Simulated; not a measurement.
zinc blende AlN, (001) cell, strained to GaN -3.0% (AlN held in this type, which need not be the stable form; held in plane at the lattice of GaN strained by -3 %): strain +0.21 and +0.21 % in plane, -0.22 % along the normal after relaxing.

```
CELL_PARAMETERS angstrom
      3.11984     0.00000     0.00000
      0.00000     3.11984     0.00000
      0.00000     0.00000     4.39354
ATOMIC_POSITIONS crystal
  Al 0.00000 0.00000 0.00000
  N  0.50000 0.00000 0.25000
  Al 0.50000 0.50000 0.50000
  N  0.00000 0.50000 0.75000
```

Values marked by level come from PBE (plane waves to 420 eV, PAW); r2SCAN (plane waves to 500 eV, PAW); PBE with spin-orbit coupling (plane waves to 420 eV, PAW); HSE06 (plane waves to 420 eV, PAW); HSE06 with spin-orbit coupling (plane waves to 420 eV, PAW). Geometries and values that name no level are of the first. Values not marked SOC have no spin–orbit coupling; PBE gaps are too small against experiment. Its k-point mesh 10×10×7, Fermi–Dirac width 0.01 eV. HSE06 ran on meshes of its own (6×6×5, 5×5×4); its edges and gaps are taken over the mesh and over extra points off it, mostly where PBE has its edges.

All levels ran on one geometry.

```
level         mesh  gap (eV)  valence edge over the mean potential (eV)  conduction edge (eV)
---------  -------  --------  -----------------------------------------  --------------------
PBE        10×10×7      3.29                                       3.43                  6.72
r2SCAN     10×10×7      3.90                                       3.17                  7.06
HSE06        6×6×5      4.50                                       2.50                  7.00
PBE+SOC    10×10×7      3.28                                       3.44                  6.72
HSE06+SOC    5×5×4      4.50                                       2.51                  7.01
```
